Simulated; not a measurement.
C (lonsdaleite, hexagonal diamond, P6_3/mmc), PBE, rigid bands: Condition of this run: biaxial stress in the c plane of 11 GPa (compression positive) (the target of the relaxation). band gap 3.21 eV, N_c = 1.23e19 cm⁻³ and N_v = 1.97e19 cm⁻³ at 300 K, conductivity masses along y (a = (2.48, 0.00, 0.00) Å; b = (-1.24, 2.15, 0.00) Å; c = (0.00, 0.00, 4.16) Å) of 0.466 mₑ (electrons) and 0.468 mₑ (holes). Take k_BT = 0.02585 eV.

Question: A film of it is 8 nm thick, with its normal along the direction named. Estimate the confinement energies in an infinite well.

Answer: ħ²π²/(2m t²) = 0.376 eV·nm²/(m/mₑ × t²) gives 12.6 meV for electrons and 12.6 meV for holes, so the gap would widen to about 3.24 eV. Finite barriers and nonparabolic bands lower this, and with several valleys or bands the heaviest mass along the normal sets the lowest level, not this average.

Question: Find the intrinsic carrier density and the intrinsic Fermi level.

Answer: n_i = √(N_c N_v) exp(−E_g/2k_BT) = 1.56e19 × exp(−62.08) = 1.7e-8 cm⁻³. The level lies (k_BT/2) ln(N_v/N_c) = 6 meV from mid-gap (positive towards the conduction band). Each 0.1 eV added to the gap lowers n_i by a factor of 6.9.

Question: What thermal injection velocity √(2k_BT/πm) limits a ballistic channel along the direction named?

Answer: 7.88e6 cm/s for electrons and 7.86e6 cm/s for holes, a ratio of √(m_h/m_e) = 1.00, for dilute carriers.

Rigid, parabolic bands with the computed gap; masses take one relaxation time for all states. Spin-orbit coupling is left out. Geometry: cell and atoms relaxed with PBEsol.
